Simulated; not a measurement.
Consider a (001) superlattice of 6 layers of SrO and 6 of KF (both in the rock salt type), in-plane lattice that of SrO; the cell holds Sr6O6K6F6. Offsets are the edge of KF less that of SrO.

Methods: PBE (plane waves to 420 eV, PAW); r2SCAN (plane waves to 500 eV, PAW); HSE06 (plane waves to 420 eV, PAW). Geometries and values that name no level are of the first. Scalar-relativistic, without spin–orbit coupling; PBE gaps are too small against experiment. Its k-point mesh 7×7×1, Fermi–Dirac width 0.01 eV. HSE06 ran on meshes of its own (6×6×4); its edges and gaps are taken over the mesh and over extra points off it, mostly where PBE has its edges.

Predict its period, gap and band alignment.


| Property | Value |
|---|---|
| period | 32.27 Å |
| in-plane lattice vector | 3.674 Å |
| strain of bulk KF held on this lattice, in plane and along the normal | -4.15 %, then +2.25 % |
| PBE gap of the superlattice over the mesh and listed points off it | 3.06 eV |
| r2SCAN gap of the superlattice over the mesh and listed points off it | 3.49 eV |
| valence offset, KF less SrO (PBE) | -3.20 eV |
| conduction offset, KF less SrO (PBE) | -0.30 eV |
| alignment (PBE) | type II (staggered) |
| valence offset, KF less SrO (HSE06 edges on the PBE line-up) | -3.74 eV |
| conduction offset, KF less SrO (HSE06 edges on the PBE line-up) | -0.30 eV |
| alignment (HSE06 edges on the PBE line-up) | type II (staggered) |
| valence offset (r2SCAN) | -3.43 eV |
| conduction offset (r2SCAN) | -0.36 eV |
| alignment (r2SCAN) | type II (staggered) |
